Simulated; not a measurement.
# Response to strain in BP

The parent structure is BP in the zinc blende structure (space group F-43m, No. 216; a = 4.536 Å). Axes: x, y, z lie along the cube axes.

Strains are applied to the cell and any free atomic positions relax; under biaxial strain the out-of-plane vector relaxes too.

All numbers come from plane-wave PAW DFT at the r2SCAN level (unnamed code 500 eV), no spin-orbit coupling, earlier PAW set.

Candidates:
(a) uniaxial strain ε_xx = +5.50 %
(b) biaxial strain +2.18 %, plane normal [110], relaxed out of plane
(c) isotropic strain +3.28 %
(d) biaxial strain +0.57 %, plane normal [001], relaxed out of plane

Before the change:

| Quantity | Value |
|---|---|
| Band gap | 1.41 eV |

Q: Order them by band gap, lowest first.

A: (a) uniaxial strain ε_xx = +5.50 % (1.07 eV), (b) biaxial strain +2.18 %, plane normal [110], relaxed out of plane (1.27 eV), (d) biaxial strain +0.57 %, plane normal [001], relaxed out of plane (1.30 eV), (c) isotropic strain +3.28 % (1.54 eV)

A biaxial case was relaxed in a doubled cell and then solved in the primitive one. Stability against distortions was not tested.
